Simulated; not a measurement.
## Effect of Sb → Mo on Mg3Sb2

The parent structure is Mg3Sb2 (space group P-3m1, No. 164; a = 4.567 Å, c = 7.247 Å).

Now apply this change: full substitution Sb → Mo; the structure is relaxed again.

Calculations: Kohn–Sham DFT with the r2SCAN functional, run with PAW and 500 eV plane waves, no SOC. Settings: 12×12×8 k-points, 0.05 eV Fermi–Dirac smearing, for the changed cell.

The volume per atom drops by 5.12 Å³ to 21.06 Å³ and the density rises by 0.162 g/cm³ (4.01 g/cm³ → 4.18 g/cm³). The lattice parameter a increases by 0.031 Å (4.567 Å → 4.598 Å) and the c/a ratio drops by 0.336 (1.587 → 1.251). The space group remains P-3m1 (No. 164) and the shortest interatomic distance shrinks by 0.1805 Å to 2.639 Å. The band gap changes from 0.61 eV to zero.

Final structure:

```
Mg3Mo2
1.0
    4.59788     0.00000     0.00000
   -2.29894     3.98188     0.00000
    0.00000     0.00000     5.75118
Mo Mg
2 3
Direct
  0.33333   0.66667   0.06990
  0.66667   0.33333   0.93010
  0.00000   0.00000   0.00000
  0.33333   0.66667   0.61109
  0.66667   0.33333   0.38891
```

Spin-orbit coupling, missing from the scalar runs, can matter with Sb. Stability against distortions was not tested. As relaxed here, Mg3Mo2 is a hypothetical phase, not in the database extracts checked. All final runs are without spin polarisation. Mg3Mo2 changed shape or symmetry markedly on relaxing and may have left the parent's structure type. Mg3Mo2 has a high density of states at the Fermi level and may be magnetic at this level.
